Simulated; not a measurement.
For CsCl-type TiCo, PBEsol (plane waves, PAW) gives:

- equilibrium lattice constant a: 2.933 Å
- bulk modulus: 196 GPa
- cohesive energy: 6.24 eV/atom
- formation enthalpy: -0.406 eV/atom

### Question
What does r²SCAN-D4 (PAW) give for the same quantities?

### Answer

- lattice constant a: 2.945 Å (goes up by 0.4 %)
- bulk modulus: 196 GPa (stays essentially unchanged)
- cohesive energy: 5.06 eV/atom (decreases by 1.18 eV/atom)
- formation enthalpy: -0.268 eV/atom (moves by +0.138 eV/atom)

For comparison: lattice constant a 2.995 Å (measured, room temperature, no zero-point or thermal correction; as tabulated in Yamada et al. (2019), arXiv:1910.09660); bulk modulus 154 GPa (measured, room temperature, not corrected to a static lattice; as tabulated in Yamada et al. (2019), arXiv:1910.09660); formation enthalpy -0.428 ± 0.009 eV/atom (measured, 298 K, copied from a table, unchecked, not corrected to a static lattice; as tabulated in Wang et al. (2021), doi:10.1038/s41598-021-94550-5).

Changes are worked out from the printed values.

Unless a cell is named, each level is at its own relaxed cell (PBEsol 12.62, r²SCAN-D4 12.77 Å³/atom).

The crystal itself was run without spin with PBEsol, r²SCAN-D4; a magnetic state was not tried in these runs.

The program's density-functional and Hartree–Fock values are scalar-relativistic unless marked +SOC, with PAW data made under PBE.
